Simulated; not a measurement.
Start from InSb in the zinc blende structure (space group F-43m, No. 216).

```
InSb
1.0
    0.00000     3.27807     3.27807
    3.27807     0.00000     3.27807
    3.27807     3.27807     0.00000
In Sb
1 1
Direct
  0.00000   0.00000   0.00000
  0.25000   0.25000   0.25000
```

Cartesian axes are those of the cell as printed.

Calculations: r2SCAN (PAW; 500 eV plane waves; no spin-orbit coupling).

Base values:

| Property | Value |
|---|---|
| Shortest interatomic distance | 5.365 bohr |
| Valley order | Γ 0.02 eV; L along ⟨111⟩ 0.77 eV; a point along ⟨100⟩, about 0.8 Å⁻¹ from Γ 1.48 eV |

Now apply this change: biaxial strain +1.67 %, plane normal [111], relaxed out of plane (Cartesian); in-plane vectors clamped, the third vector and the atoms free.

How does this affect the energy relative to the base, shortest interatomic distance and valley order?

The energy goes up by 5.5 meV/atom; the shortest interatomic distance goes up by 0.008 bohr (5.365 bohr → 5.373 bohr); the valley order (the lowest conduction-band minima on the path, energy above the VBM, named in the base's zone) becomes Γ 0.05 eV; L along [111] 0.45 eV; L along [1-1-1] 0.72 eV; a point along [001], about 0.8 Å⁻¹ from Γ 1.40 eV (base: Γ 0.02 eV; L along ⟨111⟩ 0.77 eV; a point along ⟨100⟩, about 0.8 Å⁻¹ from Γ 1.48 eV). In the strained cell the VBM has moved off Γ, so the gap of 0.05 eV is indirect; the direct gap at Γ is 0.18 eV. This is a band inversion, not a widened normal gap: stretching lowers the s-like conduction state at Γ below the p-like state that the strain splits off the valence top, and that p-like state is now the lowest empty one. The Γ values before and after therefore belong to different states and don't show a conduction valley rising.

Spin-orbit coupling, missing from these runs, raises the valence-band top of InSb by more than the small gaps found here, so neither these gaps nor their change should be taken as those of real InSb. The levels and masses belong to the bands next to the band gap. Whether these cells are dynamically stable was not tested. All final runs are without spin polarisation.
